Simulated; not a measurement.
One structure in several materials: (110) film, 4 layers, bare. Model cells with vacuum, each cut from its own PBE crystal and relaxed in the symmetry of the start; in-plane lattice held, smallest surface cell. Spin was allowed only where a name says so.

Candidates: MgO (rock salt); LiF (rock salt); SrO (rock salt); LiH (rock salt). Spin-orbit coupling is left out.

Q: Put the candidates in order of gap, lowest first, for the program with PBE.

A: SrO (rock salt) (1.8 eV), MgO (rock salt) (2.0 eV), LiH (rock salt) (3.5 eV), LiF (rock salt) (6.2 eV)
